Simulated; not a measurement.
# H on the 1x1 (110) surface of bcc Ta, one in a 1x1 cell, started at the site 'bridge Ta-Ta (span 3.3 Å)'

The numbers are results of PBE (plane waves to 420 eV, PAW), not measurements.

Slab: 5 atoms, 6.8 Å thick at the start under the adsorbate (thin: gaps and levels are the slab's own); k 10x10x1, smearing 0.1 eV, dipole-corrected; 2 atoms held, the rest relaxed; start symmetry kept, larger cells not searched; no spin, no spin-orbit, no U, no dispersion correction. At the end it bridges two top Ta at 1.97 Å each, with two more top Ta further off. In PBE this state lies 0.26 eV over the lowest of the starts that converged ('hollow Ta-Ta-Ta').

* **adsorption energy against ½ H2(g)**: -0.70 eV
* **work function of the top face**: 4.06 eV
* **change of the work function**: -0.71 eV
* **change of the step from the bottom to the top vacuum level, against the clean slab**: -0.66 eV
* **energy released by relaxation**: 0.073 eV
* **height of the binding atom over the mean of the host atoms within 0.3 Å of the top one**: 1.055 Å
* **nearest host atoms of the binding atom (each atom of the cell counted once, at its nearest periodic image)**: Ta at 1.97 Å, Ta at 3.40 Å, Ta at 5.97 Å
* **largest move of a host atom**: 0.09 Å
* **cost**: roughly 50 core-seconds

A negative adsorption energy means that the adsorbate is more stable on the surface than in its reference.
